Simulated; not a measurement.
The reference is Bi in the A7 type structure (space group R-3m, No. 166; a = 4.5205 Å, c = 12.0283 Å (hexagonal axes); layered).

The values are results of r2SCAN+rVV10 (PAW, no SOC), not measurements.

One change was made to it. Results (c/a is taken in each structure's own smallest hexagonal cell):

```
quantity                          base    after
-----------------------------  -------  -------
shortest interatomic distance  3.068 Å  3.205 Å
c/a ratio                        2.661    2.441
```

**Question.** Name the change that was made.
A) pressure 30 GPa
B) pressure −1 GPa
C) pressure 2.1 GPa
D) pressure 4.5 GPa
E) pressure 9 GPa

**Answer.** A, pressure 30 GPa. For comparison, the shortest interatomic distance in the other runs: pressure 2.1 GPa gives 3.052 Å; pressure 4.5 GPa gives 3.036 Å; pressure −1 GPa gives 3.076 Å; pressure 9 GPa gives 3.008 Å.

Load acts through the strain it causes; cell and atoms are relaxed under it. Whether these cells are dynamically stable was not tested. Competing high-pressure phases were not computed. Along this pressure series the structure jumps between pressure 22.5 GPa and pressure 30 GPa; at 22.5 GPa A7's paired layers have already evened out to a nearly simple cubic form, and at 30 GPa it is nearly face-centred cubic, with six neighbours at 3.205 Å and six at 3.213 Å. This is why the shortest distance grows although the volume shrinks. The hexagonal cell of this form holds one layer spacing pattern of single atoms instead of A7's paired layers, so its c/a can't be compared directly with that of the base.
